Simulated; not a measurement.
**ZnS: Cd on a Zn site, symmetric start**

Start from a 24-atom supercell of ZnS in the zinc blende structure (space group F-43m, No. 216; a = 5.3567 Å) at its relaxed geometry.

Perturbation: a neutral Cd on a Zn site, symmetric start, atoms relaxed at fixed cell.

Level of theory: PBEsol, PAW, 420 eV (scalar-relativistic without spin-orbit coupling). Γ-centred 4×3×4 mesh, Fermi–Dirac width 0.01 eV.

| quantity | base | changed | shift |
|---|---|---|---|
| pressure | 0.0 GPa | 1.7 GPa | +1.7 GPa |
| gap of the supercell | 2.09 eV | 2.02 eV | -0.07 eV |
| total moment of the cell | – | 0.0 μB | – |
| energy gained by relaxation | – | 0.51 eV | – |
| largest displacement of a host atom from its site in the perfect cell | – | 0.18 Å | – |

Final structure:

```
CELL_PARAMETERS angstrom
      0.00000     5.35666     5.35666
      5.35666    -5.35666     5.35666
      5.35666     5.35666     0.00000
ATOMIC_POSITIONS crystal
  S  0.49932 0.24920 0.49932
  S  0.49932 0.24920 0.00136
  S  0.66667 0.57566 0.66667
  S  0.66445 0.58611 0.16777
  S  0.82476 0.90989 0.82476
  S  0.82476 0.90989 0.35047
  S  0.00136 0.24920 0.49932
  S  0.00000 0.26925 0.00000
  S  0.16777 0.58611 0.66445
  S  0.16777 0.58611 0.16777
  S  0.35047 0.90989 0.82476
  S  0.33333 0.91919 0.33333
  Cd 0.00000 0.00315 0.00000
  Zn 0.00075 0.00010 0.49963
  Zn 0.16893 0.33742 0.16893
  Zn 0.16893 0.33742 0.66215
  Zn 0.33333 0.67058 0.33333
  Zn 0.33658 0.66206 0.83171
  Zn 0.49963 0.00010 0.00075
  Zn 0.49963 0.00010 0.49963
  Zn 0.66215 0.33742 0.16893
  Zn 0.66667 0.32784 0.66667
  Zn 0.83171 0.66206 0.33658
  Zn 0.83171 0.66206 0.83171
```

The cell is small, so the values are those of an ordered compound at a high defect concentration; dilute-limit values will differ. The defect started on the symmetric site and kept its symmetry, so it may sit on a saddle. The defect cell was run spin-polarised and ends with 0.0 μB, as expected: Cd replaces Zn with the same valence, and both have full d shells.
